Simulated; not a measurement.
Worked sum: reaction energy

Subject: the reaction energy. Reaction: La (P6₃/mmc) + Sr(BC)3 (Pm-3n) → Sr (fcc) + La(BC)3 (Pm-3n). A negative value means that the right-hand side lies lower.

La(BC)3 (Pm-3n), 14 atoms in the cell; this is a structure built by hand that this text hasn't matched to a measured one. Conventional cell: a = b = c = 4.9081 Å, α = β = γ = 90.00°.

Sr(BC)3 (Pm-3n), 14 atoms in the cell; this is a structure built by hand that this text hasn't matched to a measured one. Conventional cell: a = b = c = 4.8794 Å, α = β = γ = 90.00°.

Method: PAW, neutral cells at 0 K with nuclei at rest, on structures from PBE. The program runs with its default PAW set. Other levels take these structures, unless marked own geometry. A dispersion term (D3(BJ), or D4 for r2SCAN) was computed beside these levels and is taken off wherever the name lacks it. Spin-orbit coupling is left out.

Total energies of the cells in eV, at zero smearing width. They compare only within one column; the weights balance every element.

| cell | atoms | weight | PBE | r2SCAN (own geometry) |
|---|---|---|---|---|
| Sr (fcc) | 1 | +4 | -3544.22153 | -3555.11492 |
| La(BC)3 (Pm-3n) | 14 | +2 | -14942.58134 | -14980.53721 |
| La (P6₃/mmc) | 4 | −1 | -25000.38286 | -25058.70961 |
| Sr(BC)3 (Pm-3n) | 14 | −2 | -9528.35956 | -9559.11539 |

PBE: 4 × (-3544.22153) + 2 × (-14942.58134) − (-25000.38286) − 2 × (-9528.35956) = -4.947 eV; dividing by 4 gives -1.24 eV.

r2SCAN (own geometry): 4 × (-3555.11492) + 2 × (-14980.53721) − (-25058.70961) − 2 × (-9559.11539) = -4.594 eV; dividing by 4 gives -1.15 eV.

What follows from the PBE value: Per mole of the reaction as written, -1.237 eV × 96.485 = -119.4 kJ.
